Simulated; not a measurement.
MgB2: response to strain

Start from MgB₂ (space group P6/mmm, No. 191; a = 3.0753 Å, c = 3.5248 Å; relaxed with 0.1 eV smearing).

Strains are applied to the cell and any free atomic positions relax.

The values are results of PBE/PAW, spin-orbit coupling left out, not measurements.

Notes on the quantities. pressure: mean of the normal stresses, compression positive.

```csv
isotropic strain (%),pressure (GPa)
-2.5,13.2
-2,10.3
-1.5,?
-1,4.8
0,0.0
0.5,-2.2
1,-4.3
2.5,-9.8
3,-11.5
```

### Question
Fit P = P₀ − Bδ + Cδ² with δ = (1 + ε)³ − 1 to the rows shown and predict the withheld row.

### Answer
Least squares on the printed values gives P₀ = 0.0 GPa, B = 155 GPa (at held cell shape), C = 338 GPa (largest residual 0.1 GPa); this predicts 7.5 GPa, and the run gives 7.5 GPa, in agreement.

Whether these cells are dynamically stable was not tested. The final runs are not spin-polarised.
